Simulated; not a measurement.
Start of a relaxation of Ga(P,As) alloy cell Ga2AsP (zinc blende start), prepared with a machine-learned potential:

```xyz
64
Lattice="11.2533 0.0001 0.0000 0.0001 11.2531 0.0000 0.0000 0.0000 11.2514" Properties=species:S:1:pos:R:3 pbc="T T T"
Ga     5.6142     0.0993    -0.0022
Ga     8.3916     2.7599     0.0562
Ga     8.3496     0.0059     2.8192
Ga     0.0526     0.0485     0.0516
Ga     2.8196     2.7196    -0.0063
Ga     5.6202     5.7263     0.0030
Ga     8.4495     8.3275    -0.0057
Ga     2.7151    -0.0113     2.8317
Ga     5.7223     2.8160     2.8218
Ga     8.3434     5.6314     2.8230
Ga     5.7285     0.0064     5.6213
Ga     8.4093     2.8706     5.6808
Ga     8.4488    -0.0063     8.3154
Ga     0.0013     5.7363    -0.0029
Ga     2.8101     8.3421     0.0059
Ga     0.0937     2.8156     2.8278
Ga     2.7012     5.6141     2.8190
Ga     5.7346     8.4489     2.8164
Ga     0.0406    -0.0533     5.6759
Ga     2.7068     2.8094     5.6194
Ga     5.6715     5.5664     5.5686
Ga     8.4626     8.5517     5.6161
Ga     2.8062     0.1084     8.4360
Ga     5.6285     2.7021     8.4331
Ga     8.5672     5.6129     8.4380
Ga     0.1023     8.4383     2.8237
Ga     0.0416     5.5751     5.6736
Ga     2.6948     8.4358     5.6304
Ga     0.0028     2.8167     8.3181
Ga     2.8013     5.7365     8.4308
Ga     5.5669     8.3956     8.4945
Ga    -0.0623     8.3982     8.3840
P      7.0182     1.4033     1.4215
As     9.8523     4.2311     1.4155
As     9.8481     1.4077     4.2441
P      1.4213     1.4083     1.4235
As     4.2191     4.2205     1.4100
P      7.0341     7.0318     1.4077
As     9.8449     9.8353     1.4163
As     4.2192     1.4080     4.2224
P      7.0514     4.2031     4.2228
As     9.8607     7.0275     4.2293
P      7.0495     1.4127     7.0141
P      9.8579     4.2155     7.0119
As     9.8483     1.4073     9.8198
P      1.4062     7.0338     1.4110
As     4.2184     9.8454     1.4082
P      1.3895     4.2195     4.2355
As     4.2053     7.0403     4.2083
P      7.0496     9.8608     4.2199
P      1.3945     1.4016     7.0153
As     4.2069     4.2085     7.0379
As     7.0574     7.0334     7.0308
P      9.8701     9.8440     7.0181
P      4.2180     1.4064     9.8430
As     7.0287     4.2205     9.8381
P      9.8642     7.0341     9.8281
P      1.3903     9.8481     4.2354
P      1.3721     7.0320     7.0320
As     4.2075     9.8583     7.0222
As     1.4037     4.2292     9.8393
P      4.2026     7.0328     9.8577
As     7.0432     9.8504     9.8515
As     1.4045     9.8328     9.8273
```

Calculation: PBE (plane waves to 420 eV, PAW). Scalar-relativistic, without spin–orbit coupling. Its k-point mesh 2×2×2 shifted by 0.5, 0.5, 0.5, Fermi–Dirac width 0.01 eV.

Held fixed: nothing of the cell; free forces relaxed under 0.03 eV/Å.

Question: What does it relax into, and how much energy is released?

Answer: The energy falls by 0.227 eV, and the end has space group P1.

```xyz
64
Lattice="11.2463 0.0002 0.0003 0.0002 11.2456 -0.0001 0.0003 -0.0001 11.2413" Properties=species:S:1:pos:R:3 pbc="T T T"
Ga     5.6145     0.0664     0.0005
Ga     8.4052     2.7754     0.0377
Ga     8.3732     0.0007     2.8117
Ga     0.0295     0.0311     0.0326
Ga     2.8207     2.7504    -0.0038
Ga     5.6113     5.6901    -0.0029
Ga     8.4460     8.3644    -0.0070
Ga     2.7507    -0.0123     2.8245
Ga     5.6849     2.8171     2.8175
Ga     8.3730     5.6223     2.8198
Ga     5.6874    -0.0027     5.6157
Ga     8.4146     2.8554     5.6553
Ga     8.4470    -0.0107     8.3543
Ga    -0.0044     5.6923    -0.0025
Ga     2.8155     8.3673     0.0029
Ga     0.0620     2.8176     2.8192
Ga     2.7379     5.6114     2.8116
Ga     5.6920     8.4464     2.8145
Ga     0.0280    -0.0407     5.6555
Ga     2.7424     2.8117     5.6164
Ga     5.6547     5.5782     5.5826
Ga     8.4500     8.5137     5.6141
Ga     2.8108     0.0731     8.4292
Ga     5.6202     2.7425     8.4296
Ga     8.5231     5.6108     8.4302
Ga     0.0666     8.4339     2.8174
Ga     0.0232     5.5837     5.6518
Ga     2.7402     8.4384     5.6223
Ga    -0.0049     2.8173     8.3539
Ga     2.8162     5.6953     8.4310
Ga     5.5751     8.3996     8.4707
Ga    -0.0462     8.4092     8.3933
P      7.0166     1.4049     1.4177
As     9.8428     4.2277     1.4160
As     9.8420     1.4054     4.2355
P      1.4182     1.4063     1.4192
As     4.2168     4.2176     1.4076
P      7.0299     7.0292     1.4054
As     9.8406     9.8289     1.4156
As     4.2166     1.4061     4.2180
P      7.0431     4.2051     4.2168
As     9.8505     7.0277     4.2258
P      7.0429     1.4064     7.0132
P      9.8525     4.2169     7.0128
As     9.8417     1.4056     9.8146
P      1.4042     7.0275     1.4069
As     4.2167     9.8397     1.4076
P      1.3927     4.2177     4.2286
As     4.2064     7.0299     4.2055
P      7.0419     9.8518     4.2165
P      1.3933     1.4047     7.0131
As     4.2056     4.2068     7.0271
As     7.0518     7.0288     7.0254
P      9.8537     9.8397     7.0137
P      4.2172     1.4061     9.8343
As     7.0291     4.2190     9.8343
P      9.8535     7.0286     9.8229
P      1.3936     9.8390     4.2284
P      1.3817     7.0285     7.0254
As     4.2064     9.8507     7.0234
As     1.4052     4.2254     9.8260
P      4.2036     7.0276     9.8472
As     7.0318     9.8413     9.8362
As     1.4061     9.8291     9.8242
```
